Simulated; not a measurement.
Rutile ZnF2

These are r²SCAN (plane waves, PAW) values and carry that method's errors.

Run with plane-wave cutoff 500 eV, 6×6×1 k mesh (along the axes of the cell as run), gaussian smearing 0.02 eV, scalar-relativistic PAW data made under PBE.

Cell: relaxed at this level.

```
Item                                  Value
--------------------------------  ---------
surface energy of the (101) face  0.68 J/m²
ionisation potential of the slab    8.16 eV
```

The slab of 36 atoms is relaxed and unreconstructed.
